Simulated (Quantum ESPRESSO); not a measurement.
## Several settings converged on BeO (P6_3mc, 4 atoms in the cell)

```
BeO
1.0
    2.69190     0.00000     0.00000
   -1.34595     2.33125     0.00000
    0.00000     0.00000     4.36686
Be O
2 2
Cartesian
  1.34595   0.77708   2.18343
  0.00000   1.55417   0.00000
  1.34595   0.77708   3.83410
  0.00000   1.55417   1.65067
```

Base method: PBE, PseudoDojo standard norm-conserving (PBE) pseudopotentials (plane waves; Quantum ESPRESSO).

Base settings: ecutwfc = 90 Ry; occupations = smearing; smearing = fermi-dirac; degauss = 0.0036749 Ry; potentials = {Be: Be.upf, O: O.upf}; K_POINTS = automatic 8 8 5 0 0 0; conv_thr = 1e-09 Ry.

Core times come from one kind of shared machine, to one figure; runs under 30 s give none.

**Zone-centre phonons against the cutoff**

In this ladder: occupations = fixed; smearing = default; degauss = default; nbnd = 18; ph.x.tr2_ph = 1e-14; ph.x.fildyn = dyn.G; ph.x.epsil = true; dynmat.x.fildyn = dyn.G; dynmat.x.asr = simple.

The mesh stays at the base's, so the ladder's end is converged at best in this setting alone.

Frequencies are those of the unrelaxed cell, without the LO-TO term of polar crystals.

Only quantities that move along the ladder and can be compared are tabulated.

| ecutwfc | highest zone-centre frequency (cm⁻¹) | lowest optical frequency (cm⁻¹) | largest Born charge (mean of the diagonal) (e) | core time / last (rough) |
|---|---|---|---|---|
| 45 Ry | 916.3 | 294.1 | 1.823 | 0.1 |
| 63 Ry | 873.9 | 328.4 | 1.813 | 0.4 |
| 90 Ry | 877.6 | 328.6 | 1.814 | 0.5 |
| 108 Ry | 877.9 | 329.4 | 1.813 | 1 |

Coarsest ecutwfc that holds the highest zone-centre frequency within 10 cm⁻¹ of the last step, with all finer ones: 63 Ry, at about 0.4 of the last step's time; the step before is off by 38 cm⁻¹.

Coarsest ecutwfc that holds the largest Born charge (mean of the diagonal) within 0.005 e of the last step, with all finer ones: 63 Ry, at about 0.4 of the last step's time; the step before is off by 0.009 e.

Coarsest ecutwfc that holds the lowest optical frequency within 5 cm⁻¹ of the last step, with all finer ones: 63 Ry, at about 0.4 of the last step's time; the step before is off by 35 cm⁻¹.

**The force threshold of a relaxation**

On BeO (P3m1, 4 atoms in the cell): one atom moved by 0.15 angstrom.

In this ladder: calculation = relax; tprnfor = default; tstress = default.

The mesh stays at the base's, so the ladder's end is converged at best in this setting alone.

Only quantities that move along the ladder and can be compared are tabulated.

| forc_conv_thr | largest force left (eV/Å) | relaxation steps | core time / last (rough) |
|---|---|---|---|
| 0.0078 Ry/bohr | 0.0386 | 3 | 0.6 |
| 0.0019 Ry/bohr | 0.0385 | 3 | 0.5 |
| 0.00078 Ry/bohr | 0.0158 | 4 | 0.7 |
| 3.9e-05 Ry/bohr | 0.0007 | 7 | 1 |

Coarsest forc_conv_thr in the ladder that leaves no force above 0.02 eV/Å: 0.00078 Ry/bohr, with 0.0158 eV/Å left. A relaxation also has to meet an energy threshold (1e-4 Ry here), so a loose force threshold need not end it sooner: the first two rows take the same number of steps.

On the base run: the starting cell has typed, rounded lattice constants, without a prior relaxation at this level. Its lattice was rescaled by up to half a per cent. In the base run, with a pressure of about 5 GPa the cell is away from its equilibrium volume at this level.
